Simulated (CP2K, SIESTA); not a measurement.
A SIESTA input for a self-consistent single point of MoSi₂ (P1, 3 atoms in the cell) (DFT, LDA PW92, numerical atomic orbitals DZP, PseudoDojo LDA standard norm-conserving potentials (rewritten from UPF to PSML)):

```
# files in the folder: Si.psml Mo.psml (PseudoDojo LDA standard)
SystemName  MoSi2
SystemLabel siesta

NumberOfAtoms                3
NumberOfSpecies              2
%block ChemicalSpeciesLabel
  1 14 Si
  2 42 Mo
%endblock ChemicalSpeciesLabel
LatticeConstant              1.0 Ang
%block LatticeVectors
    -1.605000000    1.605000000    3.925000000
     1.605000000   -1.605000000    3.925000000
     1.605000000    1.605000000   -3.925000000
%endblock LatticeVectors
AtomicCoordinatesFormat      Ang
%block AtomicCoordinatesAndAtomicSpecies
     0.036658200   -0.018573060    5.187005250  1
     0.053266740    0.037614780    2.605108850  1
    -0.089924940   -0.019041720    0.057885900  2
%endblock AtomicCoordinatesAndAtomicSpecies

XC.functional                LDA
XC.authors                   PW92
PAO.BasisSize                DZP
PAO.EnergyShift              0.005 Ry
MeshCutoff                   400 Ry
%block kgrid.MonkhorstPack
    5   0   0  0.0
    0   5   0  0.0
    0   0   7  0.0
%endblock kgrid.MonkhorstPack
OccupationFunction           FD
ElectronicTemperature        0.1 eV

MaxSCFIterations             150
SCF.Mixer.Method             Pulay
SCF.Mixer.Weight             0.1
SCF.Mixer.History            8
SCF.DM.Tolerance             1.0E-05
Diag.ParallelOverK           true
WriteForces                  true
```

**Question.** Write the same calculation as an input for CP2K.

**Answer.** One input that does it (others would too):

```
&GLOBAL
  PROJECT calc
  RUN_TYPE ENERGY_FORCE
  PRINT_LEVEL MEDIUM
&END GLOBAL
&FORCE_EVAL
  METHOD Quickstep
  STRESS_TENSOR ANALYTICAL
  &DFT
    BASIS_SET_FILE_NAME BASIS_MOLOPT
    POTENTIAL_FILE_NAME GTH_POTENTIALS
    &QS
      METHOD GPW
      EPS_DEFAULT 1E-11
    &END QS
    &MGRID
      CUTOFF 500
      REL_CUTOFF 50
      NGRIDS 5
    &END MGRID
    &SCF
      SCF_GUESS ATOMIC
      EPS_SCF 1E-7
      MAX_SCF 100
      ADDED_MOS 5
      &DIAGONALIZATION
        ALGORITHM STANDARD
      &END DIAGONALIZATION
      &MIXING
        METHOD BROYDEN_MIXING
        ALPHA 0.3
        NBUFFER 10
      &END MIXING
      &SMEAR ON
        METHOD FERMI_DIRAC
        ELECTRONIC_TEMPERATURE [K] 1160.45
      &END SMEAR
    &END SCF
    &KPOINTS
      SCHEME MONKHORST-PACK 5 5 7
    &END KPOINTS
    &XC
      &XC_FUNCTIONAL PADE
      &END XC_FUNCTIONAL
    &END XC
    &PRINT
      &MO
        EIGENVALUES T
        OCCUPATION_NUMBERS T
        NDIGITS 8
        FILENAME mo
        &EACH
          QS_SCF 0
        &END EACH
        ADD_LAST NUMERIC
      &END MO
      &MULLIKEN ON
      &END MULLIKEN
    &END PRINT
  &END DFT
  &SUBSYS
    &CELL
      A 4.53405700 0.00000000 0.00000000
      B 2.26145700 3.92982000 0.00000000
      C -3.39775700 -1.96491000 2.26981300
      PERIODIC XYZ
    &END CELL
    &COORD
      Si       4.47068663     2.63049575     0.01278813
      Si       2.24962547     1.31373490     0.06426295
      Mo       0.07520190    -0.01441065    -0.07705107
    &END COORD
    &KIND Si
      BASIS_SET DZVP-MOLOPT-SR-GTH-q4
      POTENTIAL GTH-PADE-q4
    &END KIND
    &KIND Mo
      BASIS_SET DZVP-MOLOPT-SR-GTH-q14
      POTENTIAL GTH-PADE-q14
    &END KIND
  &END SUBSYS
  &PRINT
    &FORCES ON
    &END FORCES
    &STRESS_TENSOR ON
    &END STRESS_TENSOR
  &END PRINT
&END FORCE_EVAL
```

Basis settings and potentials, where a program has them, do not carry over. This input uses DFT LDA (Pade form), GPW, DZVP-MOLOPT-SR-GTH basis, GTH-PADE potentials (GTH_POTENTIALS). LDA parametrisations can differ slightly between programs.

The starting cell has typed, rounded lattice constants, without a prior relaxation at this level. Its atoms were displaced at random from the sites of space group no. 139.
